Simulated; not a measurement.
Start from MnSi (space group P2_13, No. 198; a = 4.5176 Å; ferromagnetic). Axes: x, y, z lie along the cube axes.

Computed with PBE (plane waves to 420 eV, PAW, without spin-orbit coupling).

For the base:

```
Property                    Result
-------------------  -------------
Largest site moment        0.98 μB
Magnetic state       ferromagnetic
```

The change: the cell is compressed by 3.51 % along z with no lateral relaxation; the atoms relax in the strained cell.

Problem. What happens to the energy relative to the base, largest site moment and magnetic state?

Solution. The energy grows by 19 meV/atom; the largest site moment drops by 0.07 μB (0.98 μB → 0.91 μB); the magnetic state stays ferromagnetic.

The magnetic state is the one reached from the starting moments; the real material's order can differ, and small cells can't hold many antiferromagnetic ones. Without a gap, meshes like the base's 10×10×10 leave anisotropic stresses uncertain by several tenths of a GPa, and small strain energies with them. Whether these cells are dynamically stable was not tested.

The program is a code for electronic structure.
